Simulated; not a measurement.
**A short convergence ladder for HfBrN (Pmmn, 6 atoms in the cell)**

```
HfBrN
1.0
    3.57603     0.00000     0.00000
    0.00000     4.12455     0.00000
    0.00000     0.00000     8.94970
Hf Br N
2 2 2
Cartesian
  1.78802   0.00000   0.85998
  0.00000   2.06228   8.08972
  1.78802   2.06228   6.00623
  0.00000   0.00000   2.94347
  1.78802   2.06228   0.30474
  0.00000   0.00000   8.64496
```

Base method: LDA (PW92), default PAW files made with PBE (plane waves).

Base settings: basis.ecutwfc = 420 eV; kpoints.mp_grid.grid = 7 6 3; hamiltonian.xc = lda; hamiltonian.pseudopotentials = {kind: paw} (the program's default PAW files); scf.occupations.method = fermi_dirac; scf.occupations.width = 0.01 eV.

**The force threshold of a relaxation**

On HfBrN (Pmm2, 6 atoms in the cell): one atom moved by 0.15 angstrom.

In this ladder: relax = atoms.

The mesh stays at the base's, so the ladder's end is converged at best in this setting alone.

Only quantities that move along the ladder and can be compared are tabulated.

```csv
relax.f_tol,free energy less the last step's (meV/atom),largest force left (eV/Å),relaxation steps
0.2 eV/Å,0.11,0.0723,4
0.1 eV/Å,0.11,0.0723,4
0.05 eV/Å,0.01,0.0292,4
0.03 eV/Å,0.01,0.0292,4
0.02 eV/Å,0.00,0.0062,5
0.005 eV/Å,0.00,0.0029,6
0.001 eV/Å,0.00,0.0000,7
```

Coarsest relax.f_tol that holds the largest force left within 0.02 eV/Å of the last step, with all finer ones: 0.02 eV/Å; the step before is off by 0.029 eV/Å.

Coarsest relax.f_tol that holds the free energy within 0.05 meV/atom of the last step, with all finer ones: 0.05 eV/Å; the step before is off by 0.11 meV/atom.

On the base run: the starting cell comes from a database of computed structures (which also holds hypothetical and non-ambient phases and stackings), without a prior relaxation at this level. Its lattice was rescaled by up to half a per cent. In the base run, with a pressure of about -5 GPa the cell is away from its equilibrium volume at this level.

Keys are those of the program.
